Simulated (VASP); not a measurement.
ZnF2: band gap against strain

ZnF2 (rutile, P4_2/mnm, 11.660 Å³/atom and stress up to 0.24 GPa in the relaxed cell, c along z) under an equal strain ε along all three axes. PBEsol in VASP (plane waves, PAW), 600 eV, 8×8×10 Γ-centred mesh, Gaussian smearing 0.05 eV; ions are relaxed, or left where forces stay under 0.02 eV/Å, within the symmetry of each cell. Gaps are the smallest on the run's k-mesh, which can miss an edge that lies off it, without spin-orbit coupling; in all rows the valence edge lies at Γ and the conduction edge at Γ.

Here s stands for strain and Eg for gap.

| strain (%) | gap (eV) |
|---|---|
| -3.00 | ? |
| -1.50 | 3.390 |
| -1.00 | 3.378 |
| -0.50 | 3.364 |
| 0.00 | 3.347 |

Taking a straight line for Eg over the 4 complete rows: Means: s -0.75000, Eg 3.3698. About the means, the sum of products is -0.035750 and the sum of squares of s is 1.2500; the slope is their ratio. Least squares gives Eg = 3.3483 - 0.02860·s. Residuals (row less fit): -0.0012, 0.0011, 0.0014, -0.0013; standard error 0.0018 (degrees of freedom: 2). Over these rows the gap moves by -2.9 ± 0.2 eV per unit strain, or -1.0 eV per unit of ln V.

Predict the withheld Eg at s = -3.00 from the fit, and compare with the calculation.

Eg = 3.3483 - 0.02860 × (-3.0) = 3.4341 eV. The calculation gives 3.441 eV, 0.0069 eV above the prediction (7.3 % of the range of Eg in the table). The row lies outside the fitted rows, so this is an extrapolation. From the scatter of the fitted rows alone, a prediction at this place has a standard error of 0.0041 eV, so the miss is 1.7 times that. The ions were relaxed to forces of 0.005 eV/Å, and the fluorine coordinate changes unevenly from one strain to the next, which can shift gaps by amounts comparable with this miss. The miss is thus no evidence of a real curvature of the gap.

A polynomial of degree 2 through the 6 other runs of the series gives 3.438 there. Other structures, which can take over under pressure, weren't tried. Rows are the converged runs of the series near zero and its far end, less any whose ions stayed unrelaxed beside relaxed ones; series whose fitted rows scatter by over a few per cent of the range, as at a crossing or softening among them, aren't shown in this form. Most that stay on the fit to the last digits aren't either.
